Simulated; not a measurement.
Element substitutions in CdSe

Start from CdSe in the wurtzite structure (space group P6_3mc, No. 186; a = 4.340 Å, c = 7.078 Å).

Each row replaces one element on all its sites; cell and atoms are relaxed.

Calculations: r2SCAN, scalar-relativistic without spin-orbit coupling, earlier PAW set.

```json
[
 {"case": "base", "density": "5.51 g/cm³", "shortest interatomic distance": "2.655 Å"},
 {"case": "Cd → Si", "density": "3.35 g/cm³", "shortest interatomic distance": "2.441 Å"},
 {"case": "Se → W", "density": "10.13 g/cm³", "shortest interatomic distance": "2.642 Å"},
 {"case": "Se → Rh", "density": "7.65 g/cm³", "shortest interatomic distance": "2.610 Å"}
]
```

No phonon test of stability was made. As relaxed here, SiSe, CdW and CdRh are hypothetical phases, not in the database extracts checked. The final runs are not spin-polarised. SiSe, CdW (to P6_3/mmc) and CdRh (to P6_3/mmc) changed shape or symmetry markedly on relaxing and may have left the parent's structure type. CdRh has a high density of states at the Fermi level and may be magnetic at this level.
